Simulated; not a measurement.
Data:

```xyz
2
Lattice="0.0000 0.0000 -3.7749 -2.0205 2.8574 -1.8874 2.0205 2.8574 -1.8874" Properties=species:S:1:pos:R:3 pbc="T T T"
Al     0.0000     5.6918    -3.7749
P      0.0000     1.4517    -1.8874
```

No spin polarisation.

All numbers come from PBEsol, no SOC, earlier PAW set. Γ-centred 10×10×10 mesh, Fermi–Dirac width 0.05 eV.

Predict the in-plane stress, valence-band top at Γ and gap character.

The mean in-plane stress (compression positive) is -7.2 GPa, the valence-band top at Γ (three highest levels, from the VBM) comes out as 0.00, -0.47, -0.52 eV and the gap character comes out as indirect, Γ → X.

A biaxial case was relaxed in a doubled cell and then solved in the primitive one. The cells carry an imposed strain or load. No phonon test of stability was made. The cell was made from AlP in the zinc blende structure (space group F-43m, No. 216) by this change: biaxial strain +4.47 %, plane normal [110], relaxed out of plane.
